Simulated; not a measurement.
```
CELL_PARAMETERS angstrom
      3.86904     0.00000     0.00000
      0.00000     5.46735     0.00000
      0.00000     0.00000    35.10732
ATOMIC_POSITIONS crystal
  Si 0.00000 0.97455 0.00032
  Si 0.50000 0.22236 0.99969
  Si 0.50000 0.46495 0.05499
  Si 0.00000 0.71458 0.05499
  Si 0.00000 0.97455 0.10966
  Si 0.50000 0.22236 0.11028
  Ga 0.50000 0.49317 0.16457
  P  0.00000 0.75109 0.16506
  Ga 0.00000 0.00812 0.22066
  P  0.50000 0.25902 0.22160
  Ga 0.50000 0.50633 0.27710
  P  0.00000 0.75769 0.27636
  Ga 0.00000 0.00638 0.33219
  P  0.50000 0.25763 0.33261
  Ga 0.50000 0.50633 0.38817
  P  0.00000 0.75767 0.38792
  Ga 0.00000 0.00632 0.44363
  P  0.50000 0.25760 0.44376
  Ga 0.50000 0.50634 0.49937
  P  0.00000 0.75766 0.49931
  Ga 0.00000 0.00633 0.55499
  P  0.50000 0.25762 0.55499
  Ga 0.50000 0.50634 0.61060
  P  0.00000 0.75766 0.61066
  Ga 0.00000 0.00632 0.66634
  P  0.50000 0.25760 0.66621
  Ga 0.50000 0.50633 0.72181
  P  0.00000 0.75767 0.72205
  Ga 0.00000 0.00638 0.77779
  P  0.50000 0.25763 0.77736
  Ga 0.50000 0.50633 0.83287
  P  0.00000 0.75769 0.83361
  Ga 0.00000 0.00812 0.88931
  P  0.50000 0.25902 0.88837
  Ga 0.50000 0.49317 0.94540
  P  0.00000 0.75109 0.94491
```

The numbers are results of PBE (plane waves to 420 eV, PAW), not measurements. Spin–orbit coupling is left out; PBE gaps are too small against experiment. Its k-point mesh 6×5×1, Fermi–Dirac width 0.01 eV.

### Question
This cell holds two materials in layers. Name them, and give its gap.

### Answer
A (110) superlattice of 3 layers of Si and 15 of GaP (both in the zinc blende type), in-plane lattice that of Si; the cell holds Si6Ga15P15.
| Property | Value |
|---|---|
| strain of bulk GaP held on this lattice, in plane and along the normal | -0.63 and -0.70 %, then +0.36 % |
| PBE gap of the superlattice over the mesh and listed points off it | 1.05 eV |
